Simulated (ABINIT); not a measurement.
Variants of one calculation on CuTe (Pmmn, 4 atoms in the cell)

```
CELL_PARAMETERS angstrom
      3.15500     0.00000     0.00000
      0.00000     4.09200     0.00000
      0.00000     0.00000     6.95600
ATOMIC_POSITIONS crystal
  Cu 0.00000 0.50000 0.45270
  Cu 0.50000 0.00000 0.54730
  Te 0.00000 0.00000 0.22130
  Te 0.50000 0.50000 0.77870
```

Base run A: PBEsol, PAW (JTH v2.0 PBE PAW, files made for PBE) run with ABINIT, self-consistent single point.

Its settings: pseudos = [Cu.GGA_PBE-JTH.xml, Te.GGA_PBE-JTH.xml]; ecut = 816 eV; pawecutdg = 1633 eV; pawxcdev = 0; ixc = -116133; occopt = 3; tsmear = 0.1 eV; ngkpt = 5 3 2; nshiftk = 1; shiftk = 0 0 0; potentials = JTH v2.0 PBE PAW; nband = 33; kptopt = 1; nstep = 80; toldfe = 1e-09 Ha.

The starting cell comes from a database of published, mostly measured structures (it also holds non-ambient and calculated ones), without a prior relaxation at this level. Spin polarisation is off. The potentials were made for another functional than the one used. The run gives no clean gap (levels at the Fermi energy touch, overlap or are partly filled at this smearing), which alone does not show that the compound is a metal. Without a gap this mesh is coarse (it stands for a supercell whose shortest vector is 12 Å).

ΔF is the free energy per atom less that of run A. A dash stands where there is no value to compare (another energy zero or no entropy term, no result, no spin, no clean gap, or a mesh too coarse for one). 

Run A gave: pressure (GPa) -1.67; largest force (eV/Å) 0.223; k-points 12.

Runs:
- B: lattice scaled by 1.03; ecut: 816 eV → 490 eV; pawecutdg: 1633 eV → 980 eV
- C: toldfe: 1e-09 Ha → 3.7e-12 Ha
- D: kptopt: 1 → 2
- E: ngkpt: 5 3 2 → 4 3 2; shiftk: 0 0 0 → 0.5 0.5 0.5
- F: parallel starting moments (1 1 0 0 μB); nband: 33 → 34; nsppol: default → 2
- G: occopt: 3 → 6
- H: iscf: default → 14
- I: usexcnhat: default → 1; iscf: default → 7
- J: istwfk: default → *1
- K: pawecutdg: 1633 eV → 2041 eV

### Question
What does run B change against A?

### Answer
The free energy rises by 117 meV/atom, the pressure goes from -1.67 to -8.18 GPa and the largest force goes from 0.223 to 0.908 eV/Å.

### Question
What does run G change against A?

### Answer
The free energy goes up by 10.5 meV/atom, the pressure goes from -1.67 to -1.82 GPa and the largest force goes from 0.223 to 0.234 eV/Å.

```
run  ΔF (meV/atom)  pressure (GPa)  largest force (eV/Å)  k-points
---  -------------  --------------  --------------------  --------
A             0.00           -1.67                 0.223        12
B            117.0           -8.18                 0.908        12
C             0.00           -1.68                 0.223        12
D             0.00           -1.69                 0.223        16
E            -21.1           -2.37                 0.156         4
F             0.00           -1.67                 0.223        12
G             10.5           -1.82                 0.234        12
H             0.00           -1.67                 0.223        12
I                –           -1.32                 0.216        12
J             0.00           -1.66                 0.223        12
K            -0.18           -1.67                 0.230        12
```
